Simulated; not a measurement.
A structure of (SrTiO3)2/(PbTiO3)4 cubic perovskite (001) superlattice on SrTiO3 (PbTiO3 held in this type, which need not be the stable form; untilted and non-polar, as the cell's symmetry holds it, where a distortion can lie lower) off equilibrium:

```xyz
30
Lattice="3.9365 0.0000 0.0000 0.0000 3.9365 0.0000 0.0000 0.0000 23.8227" Properties=species:S:1:pos:R:3 pbc="T T T"
Sr     0.0000     0.0000     0.0000
O      1.9682     1.9682     0.0000
Ti     1.9682     1.9682     1.9682
O      1.9682     0.0000     1.9682
O      0.0000     1.9682     1.9682
Sr     0.0000     0.0000     3.9365
O      1.9682     1.9682     3.9365
Ti     1.9682     1.9682     5.9047
O      1.9682     0.0000     5.9047
O      0.0000     1.9682     5.9047
Pb     0.0000     0.0000     7.8984
O      1.9682     1.9682     7.8984
Ti     1.9682     1.9682     9.8921
O      1.9682     0.0000     9.8921
O      0.0000     1.9682     9.8921
Pb     0.0000     0.0000    11.8858
O      1.9682     1.9682    11.8858
Ti     1.9682     1.9682    13.8796
O      1.9682     0.0000    13.8796
O      0.0000     1.9682    13.8796
Pb     0.0000     0.0000    15.8733
O      1.9682     1.9682    15.8733
Ti     1.9682     1.9682    17.8670
O      1.9682     0.0000    17.8670
O      0.0000     1.9682    17.8670
Pb     0.0000     0.0000    19.8607
O      1.9682     1.9682    19.8607
Ti     1.9682     1.9682    21.8544
O      1.9682     0.0000    21.8544
O      0.0000     1.9682    21.8544
```

All values below come from PBE (plane waves to 420 eV, PAW). No spin–orbit coupling; the runs are not spin-polarised. Its k-point mesh 6×6×1, Fermi–Dirac width 0.01 eV.

Task: What forces act on the atoms (eV/Å, in the order given), and what is the pressure?

Result: 
```
atom     Fx     Fy      Fz
----  -----  -----  ------
Sr1   0.000  0.000  -0.054
O2    0.000  0.000  -0.033
Ti3   0.000  0.000   0.000
O4    0.000  0.000   0.000
O5    0.000  0.000   0.000
Sr6   0.000  0.000   0.054
O7    0.000  0.000   0.033
Ti8   0.000  0.000   0.301
O9    0.000  0.000  -0.254
O10   0.000  0.000  -0.254
Pb11  0.000  0.000   0.060
O12   0.000  0.000   0.031
Ti13  0.000  0.000  -0.003
O14   0.000  0.000  -0.001
O15   0.000  0.000  -0.001
Pb16  0.000  0.000   0.000
O17   0.000  0.000   0.002
Ti18  0.000  0.000   0.000
O19   0.000  0.000   0.000
O20   0.000  0.000   0.000
Pb21  0.000  0.000   0.000
O22   0.000  0.000  -0.002
Ti23  0.000  0.000   0.003
O24   0.000  0.000   0.001
O25   0.000  0.000   0.001
Pb26  0.000  0.000  -0.060
O27   0.000  0.000  -0.031
Ti28  0.000  0.000  -0.301
O29   0.000  0.000   0.254
O30   0.000  0.000   0.254
```

Pressure: 1.22 GPa.
